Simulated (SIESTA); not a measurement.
**Several settings converged on Ni (Fm-3m, 1 atom in the cell)**

```xyz
1
Lattice="0.0000 1.7547 1.7547 1.7547 0.0000 1.7547 1.7547 1.7547 0.0000" Properties=species:S:1:pos:R:3 pbc="T T T"
Ni     0.0000     0.0000     0.0000
```
Moments meant for the start (each program seeds them in its own way; μB, in the order of the atoms Ni): 1.0.

Base method: GGA PBE, numerical atomic orbitals DZP, PseudoDojo PBE standard norm-conserving potentials (rewritten from UPF to PSML) (SIESTA).

Base settings: XC.functional = GGA; XC.authors = PBE; potentials = PseudoDojo PBE standard; PAO.BasisSize = DZP; PAO.EnergyShift = 0.01 Ry; MeshCutoff = 350 Ry; kgrid.MonkhorstPack = 7 7 7; OccupationFunction = MP; OccupationMPOrder = 0; ElectronicTemperature = 100 meV.

Core times come from one kind of shared machine, to one figure; runs under 30 s give none.

**Shifted k-point meshes**

Only quantities that move along the ladder and can be compared are tabulated.

| kgrid.MonkhorstPack | free energy less the last step's (meV/atom) | pressure (GPa) | net moment (μB/atom) | core time / last (rough) |
|---|---|---|---|---|
| 3 3 3 shifted by 0.5 0.5 0.5 | 15.78 | -3.62 | 0.667 | – |
| 5 5 5 shifted by 0.5 0.5 0.5 | -4.09 | -2.29 | 0.750 | – |
| 7 7 7 shifted by 0.5 0.5 0.5 | 3.32 | -2.46 | 0.688 | – |
| 9 9 9 shifted by 0.5 0.5 0.5 | -1.14 | -2.94 | 0.637 | 0.2 |
| 11 11 11 shifted by 0.5 0.5 0.5 | -0.48 | -2.75 | 0.663 | 0.3 |
| 19 19 19 shifted by 0.5 0.5 0.5 | 0.00 | -2.78 | 0.654 | 1 |

Coarsest kgrid.MonkhorstPack that holds the free energy within 5 meV/atom of the last step, with all finer ones: 5 5 5 shifted by 0.5 0.5 0.5; the step before is off by 16 meV/atom.

Coarsest kgrid.MonkhorstPack that holds the pressure within 0.1 GPa of the last step, with all finer ones: 11 11 11 shifted by 0.5 0.5 0.5, at about 0.3 of the last step's time; the step before is off by 0.16 GPa.

Coarsest kgrid.MonkhorstPack that holds the net moment within 0.02 μB/atom of the last step, with all finer ones: 9 9 9 shifted by 0.5 0.5 0.5, at about 0.2 of the last step's time; the step before is off by 0.034 μB/atom.

**The k-point mesh at a smearing width of 0.3 eV**

In this ladder: ElectronicTemperature = 300 meV.

Only quantities that move along the ladder and can be compared are tabulated.

The net moment ends at 0.64 against 0.78 μB/atom in the base run. Most of that difference comes from the base run's coarse mesh, not from the smearing: at 100 meV the finest shifted mesh above gives 0.654 μB/atom.

| kgrid.MonkhorstPack | free energy less the last step's (meV/atom) | pressure (GPa) | net moment (μB/atom) |
|---|---|---|---|
| 6 6 6 | -23.16 | -3.03 | 0.630 |
| 8 8 8 | -3.48 | -1.95 | 0.695 |
| 18 18 18 | -0.18 | -2.25 | 0.633 |
| 21 21 21 | 0.00 | -2.21 | 0.635 |

Coarsest kgrid.MonkhorstPack that holds the pressure within 0.2 GPa of the last step, with all finer ones: 18 18 18; the step before is off by 0.26 GPa.

Coarsest kgrid.MonkhorstPack that holds the net moment within 0.01 μB/atom of the last step, with all finer ones: 18 18 18; the step before is off by 0.060 μB/atom.

Coarsest kgrid.MonkhorstPack that holds the free energy within 1 meV/atom of the last step, with all finer ones: 18 18 18; the step before is off by 3.5 meV/atom.

**The width of Methfessel-Paxton smearing**

In this ladder: kgrid.MonkhorstPack = 12 12 12; OccupationMPOrder = 1.

Narrow widths need finer meshes than wide ones, so the last steps can hold mesh noise.

Only quantities that move along the ladder and can be compared are tabulated; pressure and forces are left out, as mesh noise rules them at narrow widths.

| ElectronicTemperature | free energy less the last step's (meV/atom) | net moment (μB/atom) | core time / last (rough) |
|---|---|---|---|
| 1000 meV | -9.72 | 0.564 | 1 |
| 500 meV | -4.17 | 0.702 | 1.0 |
| 300 meV | -1.03 | 0.680 | 1.0 |
| 100 meV | 0.00 | 0.709 | 1 |

Widest ElectronicTemperature that holds the net moment within 0.05 μB/atom: not settled: the last two steps still differ by 0.029 μB/atom, over half the tolerance, so the ladder does not show it.

Widest ElectronicTemperature that holds the free energy within 5 meV/atom of the last step, with all finer ones: 500 meV; the step before is off by 9.7 meV/atom.

On the base run: the starting cell has typed, rounded lattice constants, without a prior relaxation at this level. Its lattice was rescaled by up to half a per cent. With one magnetic atom in the cell only a parallel order is possible. Values carry the incompleteness of an atom-centred basis. Without a gap this mesh is coarse (it stands for a supercell whose shortest vector is 17 Å).

Left out of this page: 2 runs of the series outside the window shown, repeating another row's setting, or not comparable.
